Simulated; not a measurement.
Sensitivity of a calculation on ScRu (Pm-3m, 2 atoms in the cell) to its settings

```
CELL_PARAMETERS angstrom
      3.20300     0.00000     0.00000
      0.00000     3.20300     0.00000
      0.00000     0.00000     3.20300
ATOMIC_POSITIONS crystal
  Sc 0.50000 0.50000 0.50000
  Ru 0.00000 0.00000 0.00000
```

Base run A: r2SCAN, default PAW files made with PBE run with an electronic-structure code, self-consistent single point.

Its settings: basis.ecutwfc = 500 eV; kpoints.mp_grid.grid = 10 10 10; hamiltonian.xc = r2scan; hamiltonian.pseudopotentials = {kind: paw} (the program's default PAW files); scf.occupations.method = cold; scf.occupations.width = 0.136 eV.

The starting cell comes from a database of published, mostly measured structures (it also holds non-ambient and calculated ones), without a prior relaxation at this level. Spin polarisation is off. The program's pressure includes its estimate of the finite-basis (Pulay) stress.

ΔF is the free energy per atom less that of run A. 

```tsv
run	change	ΔF (meV/atom)	pressure (GPa)	k-points
A	base	0.00	-1.62	56
B	scf.occupations.method: cold → methfessel_paxton; scf.occupations.width: 0.136 eV → 0.2 eV	-0.72	-1.51	56
C	kpoints.mp_grid.grid: 10 10 10 → 8 8 8; scf.occupations.width: 0.136 eV → 0.3 eV	1.07	-1.63	35
D	scf.occupations.width: 0.136 eV → 0.002 eV	-1.13	-1.68	56
E	kpoints.mp_grid.grid: 10 10 10 → 8 8 8	-8.3	-1.62	35
F	scf.mixing.algorithm: default (the program chose MSR1) → broyden; scf.mixing.beta: default → 0.5	0.00	-1.62	56
G	scf.mixing.preconditioner: default (the program chose none) → none	0.00	-1.62	56
H	scf.self_checks: default → high	0.00	-1.62	56
```

Run D against A: The free energy drops by 1.1 meV/atom and the pressure hardly changes (-1.62 to -1.68 GPa). This shift holds for the 10 10 10 mesh only: run E shows that the free energy depends on the mesh by more than that, and so narrow a smearing does nothing to even out a coarse mesh.

Run C against A: The free energy goes up by 1.1 meV/atom and the pressure hardly changes (-1.62 to -1.63 GPa). The small change in free energy is a cancellation, not a sign of convergence: the coarser mesh alone lowers it by 8.3 meV/atom (run E), and the wider smearing raises it again.

Keys are those of the program.
